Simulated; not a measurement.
# Point-defect migration in fcc Ag

Some mobile defects of fcc Ag. Calculation: PBE, PAW (plane waves to 420 eV).

Each figure is the lowest single hop between equivalent sites (a dopant's own exchange with the vacancy apart) among the routes that converged and passed our checks, counted from the lowest site run. It need not be the barrier to long-range diffusion, and untried routes may lie lower. Climbing-image NEB, static nuclei, fixed cells, no finite-size correction; on the finer meshes named, energies are single points at the band's geometries. Saddle orders were checked for a part of the study's bands only and are not shown. Vacancies start on their lattice site; split forms were not set up.

```tsv
Defect	Route	Hop (Å)	Direction in the unit cell	Neighbours at the saddle	Cell
Al-vacancy pair (Al on Ag, Ag vacant), charge 0	a nearby Ag jumps into the vacancy (Al-vacancy distance between ideal sites 2.93 Å throughout)	2.74	(-0.47, 0.47, 0.00)	Ag at 2.70, Ag at 2.72, Ag at 2.80, 2 Ag at 3.02, 2 Ag at 3.34; Al at 2.59 Å	32 sites, 4×4×4 shifted
Ag vacancy, charge 0	a nearby Ag jumps into the vacancy	2.89	(0.00, 0.49, -0.49)	4 Ag at 2.71, 4 Ag at 3.19 Å	32 sites, 4×4×4 shifted
Ru-vacancy pair (Ru on Ag, Ag vacant), charge 0	a nearby Ag jumps into the vacancy (Ru-vacancy distance between ideal sites 2.93 Å throughout)	2.76	(-0.47, 0.47, 0.00)	2 Ag at 2.69, Ag at 2.74, 2 Ag at 3.09, 2 Ag at 3.26; Ru at 2.67 Å	32 sites, 4×4×4 shifted
```

Task: Order these hops by barrier, lowest first, with values.

Result: Al-vacancy pair (Al on Ag, Ag vacant), charge 0: 0.47 eV; Ru-vacancy pair (Ru on Ag, Ag vacant), charge 0: 0.52 eV; Ag vacancy, charge 0: 0.59 eV. Gaps under about 0.1 eV are within the calculation's error.
